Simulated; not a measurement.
Input and output of a self-consistent single point for TiB2Mo (Amm2, 4 atoms in the cell) (unnamed code).

Method: PBEsol, default PAW files made with PBE (plane waves; the unnamed code).

The change in words: lattice scaled by 0.98; basis.ecutrho_ratio: default → 3. Reference geometry:
```yaml
crystal:
  lattice:
    - [3.06714, 0.00000, 0.00000]
    - [0.00000, 1.58076, 4.20052]
    - [0.00000, -1.58076, 4.20052]
  atoms:
    - { symbol: Ti, position: [0.00000, 0.15325, 0.15325] }
    - { symbol: B, position: [0.50000, 0.55875, 0.55875] }
    - { symbol: B, position: [0.00000, 0.43994, 0.43994] }
    - { symbol: Mo, position: [0.50000, 0.85402, 0.85402] }
```

Reference input (self-consistent single point, DFT, PBEsol, plane waves, default PAW files made with PBE): basis.ecutwfc = 420 eV; kpoints.mp_grid.grid = 9 9 9; hamiltonian.xc = pbesol; hamiltonian.pseudopotentials = {kind: paw} (the program's default PAW files); scf.occupations.method = gaussian; scf.occupations.width = 0.1 eV. This run's input differs from it in these lines:

Unnamed-code input:
```diff
@@ -2,5 +2,5 @@
   lattice:
-    - [3.06714100, 0.00000000, 0.00000000]
-    - [0.00000000, 1.58075800, 4.20051600]
-    - [0.00000000, -1.58075800, 4.20051600]
+    - [3.00579800, 0.00000000, 0.00000000]
+    - [0.00000000, 1.54914300, 4.11650600]
+    - [0.00000000, -1.54914300, 4.11650600]
   atoms:
@@ -12,2 +12,3 @@
   ecutwfc: 420.0
+  ecutrho_ratio: 3
 kpoints:
```

Log, with long lists cut:

```
SCF iter   1: F=—  HF=-7680.111927 eV  |F-HF|=—  |Δ(HF+E_count)|=         —  Δρ=8.36e-3  dr2=5.26e-2  ethr=1.77e-3  ⟨swp⟩=5.0  Hψ=10470  notcnv=0
all-band conjugate gradients solve this SCF's bands
preconditioner: auto → Kerker (q_TF=auto, 2.647 Å⁻¹)
SCF iter   2: F=—  HF=-7680.103994 eV  |F-HF|=—  |Δ(HF+E_count)|=   7.93e-3  Δρ=4.66e-3  dr2=1.66e-2  ethr=1.64e-4  ⟨swp⟩=1.0  Hψ=3500  notcnv=0
SCF iter   3: F=—  HF=-7680.099805 eV  |F-HF|=—  |Δ(HF+E_count)|=   4.19e-3  Δρ=5.44e-4  dr2=1.75e-4  ethr=5.17e-5  ⟨swp⟩=2.0  Hψ=3491  notcnv=0
SCF iter   4: F=—  HF=-7680.099758 eV  |F-HF|=—  |Δ(HF+E_count)|=   4.76e-5  Δρ=1.14e-4  dr2=5.74e-6  ethr=5.46e-7  ⟨swp⟩=2.0  Hψ=3459  notcnv=0
SCF iter   5: F=—  HF=-7680.099756 eV  |F-HF|=—  |Δ(HF+E_count)|=   1.50e-6  Δρ=3.02e-5  dr2=3.75e-7  ethr=1.79e-8  ⟨swp⟩=2.3  Hψ=3725  notcnv=0
SCF iter   6: F=-7680.099756 eV  HF=-7680.099756 eV  |F-HF|=8.55e-9  |Δ(HF+E_count)|=   8.07e-8  Δρ=5.63e-6  dr2=1.34e-8  ethr=3.13e-10  ⟨swp⟩=5.1  Hψ=10248  notcnv=0
SCF 1 converged in 6 iterations: F = -7680.099756 eV  dr2 = 1.34e-8
Free energy (F): -7680.099756 eV
Internal energy: -7680.097669 eV  (E = F + TS)
E sigma→0 (E₀):  -7680.098713 eV
Entropy (-TS):   -0.002087 eV (-0.522 meV/atom)
Fermi energy:    18.649353 eV
--- Forces (eV/Å), atoms counted from 1 ---
  atom   1  Ti     0.00000000    -0.00000000    -0.95738344
  atom   2  B     -0.00000000     0.00000000     0.40814260
  atom   3  B      0.00000000    -0.00000000     0.33455187
  atom   4  Mo    -0.00000000     0.00000000     0.21475834
--- Stress (GPa, compression-positive) ---
       17.534357       0.000000      -0.000000
        0.000000      14.506682       0.000000
       -0.000000       0.000000      16.644968
  P = ⅓ Tr σ = 16.2287 GPa (162.287 kbar)
  The stress holds the Pulay correction, which leaves out the density cutoff's part. Without it, at fixed plane waves, as pw.x and ABINIT print it …
settings of this run that can trade accuracy for cost: basis.ecutrho_ratio < 4. Do not mix this run's numbers with those of runs without the same settings …
```

The run converged in 6 iterations. Against the reference run the free energy rises by 23.9 meV/atom, the pressure goes from -2.52 to 16.23 GPa and the largest force goes from 0.913 to 0.957 eV/Å. The full log also holds: “WARN basis.ecutrho_ratio = 3 (ecutrho = 1260 eV) is below the records' recommended cutoff”.

The starting cell comes from a database of computed structures (which also holds hypothetical and non-ambient phases and stackings), without a prior relaxation at this level. Its lattice was rescaled by up to half a per cent. One atom was moved a little off its site on purpose. For this run, on top of that: lattice scaled by 0.98. Spin polarisation is off. The unnamed code's pressure includes its estimate of the finite-basis (Pulay) stress. The density cutoff (1260 eV), not the plane-wave cutoff, lies below the one recommended for these files.
